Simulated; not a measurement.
This concerns the energy of configuration A over configuration B. The value is E(A) − E(B).

Cell A: a stack of composition ZrGe2As4 on the in-plane vectors of As (R-3m) (0001), but not a cut of that crystal, 7 atoms, hexagonal cell of 3.78 Å (12.4 Å²), symmetry P-6m2, 10.3 Å thick under 16 Å of vacuum, so it may be strained; planes from bottom to top: As | Ge | As | Zr | As | Ge | As; foreign atoms: Zr bound to 6 As at 2.69 Å; two times Ge bound to 4 As at 2.42–2.46 Å; a model cell; spin state with PBE: run without spin, k-point mesh 9×9×1.
```xyz
7
Lattice="3.7843 0.0000 0.0000 -1.8921 3.2773 0.0000 0.0000 0.0000 25.7611" Properties=species:S:1:pos:R:3 pbc="T T T"
Zr     0.0000     2.1848    12.8806
As     1.8921     1.0924    14.4552
Ge     1.8921     1.0924    16.8729
As     0.0000     2.1848    18.0096
As     1.8921     1.0924    11.3059
Ge     1.8921     1.0924     8.8883
As     0.0000     2.1848     7.7515
```

Cell B: a stack of composition ZrGe2As4 on the in-plane vectors of As (R-3m) (0001), but not a cut of that crystal, 7 atoms, hexagonal cell of 3.78 Å (12.4 Å²), symmetry P-6m2, 10.2 Å thick under 16 Å of vacuum, so it may be strained; planes from bottom to top: As | Ge | As | Zr | As | Ge | As; foreign atoms: Zr bound to 6 As at 2.69 Å; two times Ge bound to 4 As at 2.40–2.46 Å; a model cell; spin state with PBE: run without spin, k-point mesh 9×9×1.
```yaml
crystal:
  lattice:
    - [3.78426, 0.00000, 0.00000]
    - [-1.89213, 3.27727, 0.00000]
    - [0.00000, 0.00000, 25.76114]
  atoms:
    - { symbol: Zr, position: [0.33333, 0.66667, 0.50000] }
    - { symbol: As, position: [0.66667, 0.33333, 0.56073] }
    - { symbol: Ge, position: [0.66667, 0.33333, 0.65401] }
    - { symbol: As, position: [0.00000, 0.00000, 0.69784] }
    - { symbol: As, position: [0.66667, 0.33333, 0.43927] }
    - { symbol: Ge, position: [0.66667, 0.33333, 0.34599] }
    - { symbol: As, position: [0.00000, 0.00000, 0.30216] }
```

All numbers come from an electronic-structure code, plane waves with PAW, its PAW set soft_1, cutoff 420 eV, 500 eV for r2SCAN. The structures are at rest with PBE+D3(BJ), within the held lattices; other levels are single points on them. HSE06 runs on coarser k-point meshes, mended by the PBE difference between the two meshes. Neutral cells; Fermi-Dirac smearing of at most 0.05 eV in the solids, energies taken to zero width. The lattices are those relaxed with PBE+D3(BJ) or held as stated, so at other levels the solids can be strained, which adds to the spread. A dispersion term (D3(BJ), or D4 for r2SCAN) was computed beside these levels and is taken off wherever the name lacks it. Static lattices, no vibrational contributions. Cells are local rest points, mostly with their start's symmetry. No correction for cell size. The filling of levels differs between the runs, but HSE06 was sampled on only 5×5×1 k-points against 9×9×1 for PBE, which can miss an overlap of bands, so the level needn't be the cause: A is free of partly filled levels with HSE06 but metallic or partly filled with PBE; B is free of partly filled levels with HSE06 but metallic or partly filled with PBE. Cell A has symmetry P-6m2 and got no random move, so less symmetric positions, which may lie lower, weren't tried. Cell B has symmetry P-6m2 and got no random move, so less symmetric positions, which may lie lower, weren't tried.

Q: Predict the value from HSE06.

A: 0.04 eV for A less B, too close to call.

Q: What do the other levels give, and how wide is the spread?

A: 
```
Method      value (eV)  less HSE06
----------  ----------  ----------
PBE               0.01       -0.03
PBE+D3(BJ)        0.02       -0.02
r2SCAN            0.04        0.00
r2SCAN+D4         0.05        0.01
```

The levels span only 0.04 eV, too little to tell them apart.
